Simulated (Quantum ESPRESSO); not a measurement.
```
CELL_PARAMETERS angstrom
      3.97005     0.00000     0.00000
      0.00000     3.97005     0.00000
      0.00000     0.00000     4.01980
ATOMIC_POSITIONS crystal
  Ba 0.00000 0.00000 0.00000
  Ti 0.50000 0.50000 0.51300
  O  0.50000 0.50000 0.97700
  O  0.00000 0.50000 0.48700
  O  0.50000 0.00000 0.48700
```

Method: PBE, SSSP 1.1.2 efficiency (PBE) pseudopotentials (plane waves; Quantum ESPRESSO).

The set-up and first iterations of a Quantum ESPRESSO log for a variable-cell relaxation (vc-relax), on a coarse 2×2×2 k-mesh, of BaTiO3 (P4mm, 5 atoms in the cell):

```
     file Ba.pbe-spn-kjpaw_psl.1.0.0.UPF: wavefunction(s)  5S 6S renormalized
     file O.pbe-n-kjpaw_psl.0.1.UPF: wavefunction(s)  2P renormalized
     Message from routine setup:
     using ibrav=0 with symmetry is DISCOURAGED, use correct ibrav instead
     G-vector sticks info
     --------------------
     sticks:   dense  smooth     PW     G-vecs:    dense   smooth      PW
     Sum        1969     981    293                66659    23551    3895

     bravais-lattice index     =            0
     lattice parameter (alat)  =       7.5023  a.u.
     unit-cell volume          =     427.5560 (a.u.)^3
     number of atoms/cell      =            5
     number of atomic types    =            3
     number of electrons       =        40.00
     number of Kohn-Sham states=           24
     kinetic-energy cutoff     =      55.0000  Ry
     charge density cutoff     =     440.0000  Ry
     scf convergence threshold =      1.0E-10
   [... lines left out ...]

      8 Sym. Ops. (no inversion) found

   Cartesian axes

     site n.     atom                  positions (alat units)
         1        Ba     tau(   1) = (   0.0000000   0.0000000   0.0000000  )
         2        Ti     tau(   2) = (   0.5000000   0.5000000   0.5194286  )
         3        O      tau(   3) = (   0.5000000   0.5000000   0.9892431  )
         4        O      tau(   4) = (   0.0000000   0.5000000   0.4931028  )
         5        O      tau(   5) = (   0.5000000   0.0000000   0.4931028  )

     number of k points=     6  Fermi-Dirac smearing, width (Ry)=  0.0015
                       cart. coord. in units 2pi/alat
        k(    1) = (   0.0000000   0.0000000   0.0000000), wk =   0.2500000
        k(    2) = (   0.0000000   0.0000000  -0.4938119), wk =   0.2500000
        k(    3) = (   0.0000000  -0.5000000   0.0000000), wk =   0.5000000
        k(    4) = (   0.0000000  -0.5000000  -0.4938119), wk =   0.5000000
        k(    5) = (  -0.5000000  -0.5000000   0.0000000), wk =   0.2500000
        k(    6) = (  -0.5000000  -0.5000000  -0.4938119), wk =   0.2500000

     Dense  grid:    66659 G-vectors     FFT dimensions: (  54,  54,  54)

     Smooth grid:    23551 G-vectors     FFT dimensions: (  36,  36,  36)

     Initial potential from superposition of free atoms

     starting charge      38.9829, renormalised to      40.0000

     negative rho (up, down):  1.183E-03 0.000E+00
     Self-consistent Calculation

     iteration #  1     ecut=    55.00 Ry     beta= 0.70

     negative rho (up, down):  1.835E-03 0.000E+00

     total energy              =    -680.54422221 Ry
     estimated scf accuracy    <       0.91416006 Ry

     iteration #  2     ecut=    55.00 Ry     beta= 0.70

     negative rho (up, down):  6.802E-04 0.000E+00

     total energy              =    -678.65370484 Ry
     estimated scf accuracy    <      19.11921812 Ry

     iteration #  3     ecut=    55.00 Ry     beta= 0.70

     negative rho (up, down):  7.569E-04 0.000E+00

     total energy              =    -681.07730703 Ry
     estimated scf accuracy    <       0.34524301 Ry
```

Will this run converge, and how will it end?

The opening iterations alone do not tell. The first 11 SCF cycles converged, but the 12th stopped after 100 iterations with a very large negative density (negative rho about 63), so the relaxation ended unconverged. It gives no final result for the task that was set. Warnings to mind: c_bands:  1 eigenvalues not converged; c_bands:  2 eigenvalues not converged. The log goes on with the end of the first SCF cycle and then the end of the last:

```
   [... 17 blocks of this kind left out ...]

     iteration # 21     ecut=    55.00 Ry     beta= 0.70

     negative rho (up, down):  1.172E-03 0.000E+00

     total energy              =    -681.08519772 Ry
     estimated scf accuracy    <          1.6E-10 Ry

     iteration # 22     ecut=    55.00 Ry     beta= 0.70

     negative rho (up, down):  1.172E-03 0.000E+00
     End of self-consistent calculation

     the Fermi energy is    11.4669 ev

!    total energy              =    -681.08519772 Ry
     estimated scf accuracy    <          2.8E-11 Ry
     smearing contrib. (-TS)   =       0.00000000 Ry
     internal energy E=F+TS    =    -681.08519772 Ry

     convergence has been achieved in  22 iterations

     negative rho (up, down):  1.172E-03 0.000E+00

     Forces acting on atoms (cartesian axes, Ry/au):

     atom    1 type  1   force =     0.00000000    0.00000000    0.00418971
     atom    2 type  2   force =     0.00000000    0.00000000    0.08185319
     atom    3 type  3   force =     0.00000000    0.00000000   -0.03440621
     atom    4 type  3   force =     0.00000000    0.00000000   -0.02581835
     atom    5 type  3   force =     0.00000000    0.00000000   -0.02581835

     Total force =     0.096096     Total SCF correction =     0.000001

     negative rho (up, down):  1.172E-03 0.000E+00
   [... lines left out ...]
          total   stress  (Ry/bohr**3)                   (kbar)     P=       80.60
     new unit-cell volume =    445.36792 a.u.^3 (    65.99672 Ang^3 )
   [... lines left out ...]

     negative rho (up, down):  6.305E+01 0.000E+00

     total energy              =   -1285.05190827 Ry
     estimated scf accuracy    <       1.62798899 Ry

     iteration #100     ecut=    55.00 Ry     beta= 0.70

     negative rho (up, down):  6.301E+01 0.000E+00

     total energy              =   -1285.18049248 Ry
     estimated scf accuracy    <       0.12053118 Ry

     End of self-consistent calculation

     convergence NOT achieved after 100 iterations: stopping

   JOB DONE.
```

The starting cell has typed, rounded lattice constants, without a prior relaxation at this level. Its lattice was rescaled by up to half a per cent.

The run was DFT, PBE, plane waves, SSSP 1.1.2 efficiency (PBE) pseudopotentials. Main settings of its input:

ecutwfc: 55 Ry
ecutrho: 440 Ry
occupations: smearing
smearing: fd
degauss: 0.00147 Ry
K_POINTS: automatic 2 2 2 0 0 0
conv_thr: 1e-10 Ry
mixing_beta: 0.7
